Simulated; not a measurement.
Effect of x(C) = 0.5, 12 atoms, Pmm2 on SiO2

Base system: SiO$_{2}$ in the rutile structure (space group P4_2/mnm, No. 136; a = 4.185 Å, c = 2.668 Å).

The other end (x = 1) is SiC₂ in the rutile structure (space group P4_2/mnm, No. 136; a hypothetical phase, not in the database extracts checked): 10.02 Å³/atom, gap zero; this end may not be an ambient phase.

One thing is altered: a fraction x = 0.5 of the O sites is given to C, ordered in a cell of 12 atoms (starting symmetry Pmm2) and fully relaxed.

Level of theory: r2SCAN, PAW, cutoff 500 eV, without spin-orbit coupling, earlier PAW set. k-mesh 18×8×6 (Γ-centred); smearing 0.05 eV (Fermi–Dirac), for the changed cell.

| quantity | base | changed | shift |
|---|---|---|---|
| volume per atom | 7.79 Å³ | 9.85 Å³ | +2.06 Å³ |
| shortest interatomic distance | 1.760 Å | 1.623 Å | -0.137 Å |
| band gap | 6.53 eV | zero | – |
| mixing energy (to 0.01 eV only: unlike meshes or grids) (against an end that may be hypothetical) | – | +0.09 eV/atom | – |
| deviation of the volume from the linear (Vegard-type) interpolation | – | +10.6 % | – |

Final structure:

```xyz
12
Lattice="2.6239 0.0000 0.0000 0.0000 5.6991 0.0000 0.0000 0.0000 7.9020" Properties=species:S:1:pos:R:3 pbc="T T T"
Si     1.3119     2.8495     0.7624
Si     1.3119     0.0000     3.7883
Si     0.0000     0.0000     7.0396
Si     0.0000     2.8495     4.5927
C      1.3119     1.6297     7.2744
O      1.3119     3.9151     4.1418
O      0.0000     2.8495     1.7171
C      0.0000     0.0000     5.2710
C      0.0000     2.8495     6.5652
O      0.0000     0.0000     2.7455
C      1.3119     4.0693     7.2744
O      1.3119     1.7840     4.1418
```

A trial with spin polarisation found a lower state for one case, which could not be relaxed; the values given are those without spin. Each cell is one ordered arrangement of few atoms, which overstates ordering effects compared with a random alloy. Whether these cells are dynamically stable was not tested. The final runs are not spin-polarised. Under x(C) = 0.5, 12 atoms, Pmm2 the cell changed shape so far that it is another structure.
